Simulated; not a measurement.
Reference: monolayer GeSe, PBE, rigid bands (plane waves, PAW, scalar-relativistic); axes and stresses refer to this cell.

```
CELL_PARAMETERS angstrom
      3.97348     0.00000     0.00000
      0.00000     4.27926     0.00000
      0.00000     0.00000    18.83059
ATOMIC_POSITIONS crystal
  Ge 0.75000 0.89407 0.56429
  Ge 0.25000 0.39407 0.43571
  Se 0.25000 0.48053 0.56912
  Se 0.75000 0.98053 0.43088
```

hole mass along y: 0.164 mₑ
electron conductivity mass: 0.199 mₑ
hole mass along x: 0.31 mₑ

```json
[
 {"Change": "biaxial strain +5 %", "hole mass along y": "(withheld)", "electron conductivity mass": "(withheld)", "hole mass along x": "0.67 mₑ"},
 {"Change": "biaxial strain -1 %", "hole mass along y": "0.144 mₑ", "electron conductivity mass": "0.182 mₑ", "hole mass along x": "0.24 mₑ"},
 {"Change": "biaxial strain -2 %", "hole mass along y": "0.126 mₑ", "electron conductivity mass": "(withheld)", "hole mass along x": "(withheld)"}
]
```

Problem. Some entries are withheld; supply them.

Solution. 
- biaxial strain +5 %, hole mass along y: 0.35 mₑ
- biaxial strain +5 %, electron conductivity mass: 0.30 mₑ
- biaxial strain -2 %, electron conductivity mass: 0.165 mₑ
- biaxial strain -2 %, hole mass along x: 0.184 mₑ

Masses are for dilute carriers at 300 K, harmonic means over directions unless an axis is named. Spin-orbit coupling is left out. The structure type is held under load, also where the real crystal would transform.
